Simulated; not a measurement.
**Cubic perovskite CsCdF3**

Level of theory: r²SCAN (PAW).

Numerical settings: plane-wave cutoff 500 eV, 10×10×10 k mesh, Fermi–Dirac smearing 0.05 eV, scalar-relativistic PAW data made under PBE.

Cell (relaxed at this level):

```
CELL_PARAMETERS angstrom
      4.47655     0.00000     0.00000
      0.00000     4.47655     0.00000
      0.00000     0.00000     4.47655
ATOMIC_POSITIONS crystal
  Cs 0.00000 0.00000 0.00000
  Cd 0.50000 0.50000 0.50000
  F  0.50000 0.00000 0.50000
  F  0.00000 0.50000 0.50000
  F  0.50000 0.50000 0.00000
```

```json
{
 "band_gap": "4.15 eV (on the SCF k mesh)"
}
```

Note: the relaxation could not lower the start's symmetry, so the cell can be a saddle point above a distorted one.

Spin–orbit coupling is not included.

Computed values are for the static lattice.

Cost on a shared machine: roughly 60 core-seconds.
